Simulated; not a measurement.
```
CELL_PARAMETERS angstrom
      3.60482     0.00000     0.00000
      0.00000     3.62681     0.00000
      0.00000     0.00000     5.26502
ATOMIC_POSITIONS crystal
  Hf 0.00000 0.00000 0.00057
  Hf 0.50000 0.50000 0.49943
  O  0.00000 0.50000 0.19227
  O  0.00000 0.50000 0.69263
  O  0.50000 0.00000 0.30773
  O  0.50000 0.00000 0.80737
```

No spin polarisation.

Calculations: DFT with PBE, PAW potentials and a 420 eV plane-wave cutoff, no spin-orbit coupling, earlier PAW set. k-mesh 9×9×6 (Γ-centred); smearing 0.05 eV (Fermi–Dirac).

Task: What band gap does the calculation give?

Result: 4.65 eV.

Task: Estimate the pressure (mean of the normal stresses, compression positive).

Result: -1.27 GPa.

With Hf present, leaving out spin-orbit coupling can change the band edges. The cells carry an imposed strain or load. Stability against distortions was not tested. The cell was made from HfO2 (space group P4_2/nmc, No. 137) by this change: uniaxial strain ε_yy = +0.61 %. This is not the structure that HfO2 has at room temperature and ambient pressure.
